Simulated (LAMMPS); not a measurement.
Symmetric tilt boundaries about [1-10] in Cu (fcc) at 0 K, each the lowest of many starting structures.

Level of theory: classical force field (static), pair style eam, the elements' _u3.eam files (universal-3 set of Foiles, Baskes and Daw) (LAMMPS).

```tsv
rotation (°)	energy	Σ	excess volume	plane
11.5	0.475 J/m²	99	0.10 Å	(1 1 14)
20.1	0.600 J/m²	33	0.16 Å	(118)
26.5	0.677 J/m²	19	0.18 Å	(116)
38.9	0.592 J/m²	9	0.12 Å	(114)
44	0.559 J/m²	57	0.14 Å	(227)
55.9	0.334 J/m²	41	0.07 Å	(338)
70.5	0.558 J/m²	3	0.03 Å	(112)
80.6	0.589 J/m²	43	0.06 Å	(335)
83	0.567 J/m²	57	0.06 Å	(558)
86.6	0.583 J/m²	17	0.02 Å	(223)
89.4	0.580 J/m²	99	0.02 Å	(7 7 10)
102	0.263 J/m²	81	-0.17 Å	(778)
109	0.009 J/m²	3	-0.01 Å	(111)
121	0.407 J/m²	33	0.61 Å	(554)
124	0.576 J/m²	41	0.21 Å	(443)
136	0.805 J/m²	57	0.25 Å	(774)
141	0.804 J/m²	9	0.19 Å	(221)
145	0.846 J/m²	89	0.23 Å	(994)
148	0.828 J/m²	27	0.19 Å	(552)
153	0.803 J/m²	19	0.21 Å	(331)
157	0.810 J/m²	51	0.19 Å	(772)
162	0.597 J/m²	83	0.11 Å	(992)
```

Caution (rows 11.5; 20.1; 83; 102; 121; 141; 162): the lowest energy was reached by under three starts, so a lower structure may have been missed. The excess volumes at 102° and 121° are far out of line with their neighbours' and shouldn't be taken as properties of these boundaries.
